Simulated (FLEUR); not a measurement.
Worked example: self-consistent single point of CdTe (R3m, 2 atoms in the cell) in FLEUR.

Level of theory: PBE, all-electron FLAPW (FLEUR), scalar-relativistic valence run with FLEUR.

```
CELL_PARAMETERS angstrom
      0.00000     3.24972     3.24972
      3.24972     0.00000     3.24972
      3.24972     3.24972     0.00000
ATOMIC_POSITIONS crystal
  Cd 0.00444 0.00444 0.00444
  Te 0.25000 0.25000 0.25000
```

Reference input (self-consistent single point, DFT, PBE, all-electron FLAPW (FLEUR), scalar-relativistic valence): Kmax = 4.5 1/bohr; GmaxXC = 22.5 1/bohr; xcFunctional = pbe; jspins = 1; l_soc = F; mode = hist; fermiSmearingEnergy = 0.00183747 Htr; mesh (inpgen div1-3) = 3 3 3; inpgen gamma flag = false; Gmax = 22.5 1/bohr; numbands = 0; maxIterBroyd = 15. This run's input differs from it in these lines:

```diff
@@ -14,3 +14,3 @@
 &comp jspins=1 /
-&kpt div1=3 div2=3 div3=3 /
+&kpt div1=6 div2=6 div3=6 gamma=t /
 &end /
```

The program printed (abridged):

```
 Iteration:     1   Distance:       5.43452043 me/bohr^3
 Iteration:     2   Distance:       5.01389703 me/bohr^3
 Iteration:     3   Distance:       3.03223684 me/bohr^3
 Iteration:     4   Distance:       0.94014302 me/bohr^3
 Iteration:     5   Distance:       0.68684547 me/bohr^3
   [... 8 lines left out ...]
 Iteration:    14   Distance:       0.00003039 me/bohr^3
 Iteration:    15   Distance:       0.00002539 me/bohr^3
 Iteration:    16   Distance:       0.00002339 me/bohr^3
 Iteration:    17   Distance:       0.00000825 me/bohr^3
 Reset of history
 Run finished successfully
 Stop message:
   Structural relaxation: new displacements generated

[file out, last iteration]
             iter=     18
[...]
          total density-effective poten   -2.0544545163E+04
          total charge density-energy d   -3.3094362619E+02
 Updated energy parameters for spin:           1
[...]
 fermi energy and band-weighting factors:
    0.855698

[...]
FERMIE:
          first approx. to ef    (T=0)  :   0.164719 htr   (energy of the highest occ. eigenvalue)
          number of occ. states  (T=0)  :        672
          first approx. to seigv (T=0)  : -55.953713 htr
          sum of weights of occ. states :  21.000000
          sum of semicore charge        :   0.000000 e
FERHIS:  Fermi-Energy by histogram:
          bandgap                     :   0.026556 htr
   [... lines left out ...]
          charge neutrality (T=0)     :   0.000000    (zero if the highest occ. eigenvalue is "entirely" occupied)
     EF_NEWTON:  Adjust Fermi-Energy by Newton-Method.
 Direct bandgap for spin            1 :    2.6555960951735152E-002  Htr
 ---->    free energy=                    -12392.8974442843 htr
   [... lines left out ...]
      extrapolation for T->0
 ---->    total electron energy=          -12392.8974441404 htr
 ***** TOTAL FORCES ON ATOMS *****
 TOTAL FORCE FOR ATOM TYPE=  1  X=  0.055   Y=  0.055   Z=  0.055
                       FX_TOT=-0.002808 FY_TOT=-0.002808 FZ_TOT=-0.002808
 TOTAL FORCE FOR ATOM TYPE=  2  X=  3.071   Y=  3.071   Z=  3.071
                       FX_TOT= 0.002807 FY_TOT= 0.002807 FZ_TOT= 0.002807
```

The run converged in 17 iterations. FLEUR gives forces in its relaxation mode, with a further iteration, so its stop message speaks of a relaxation. Against the reference run the free energy goes down by 120 meV/atom, the largest force stays at 0.250 eV/Å and the gap on the mesh goes from 0.687 to 0.723 eV.

The starting cell has typed, rounded lattice constants, without a prior relaxation at this level. Its lattice was rescaled by up to half a per cent. One atom was moved a little off its site on purpose. Spin-orbit coupling is off. Values depend on the basis (sphere radii, cutoffs, local orbitals), which need not be converged.

Cost on one core of a shared machine: roughly 3 min.
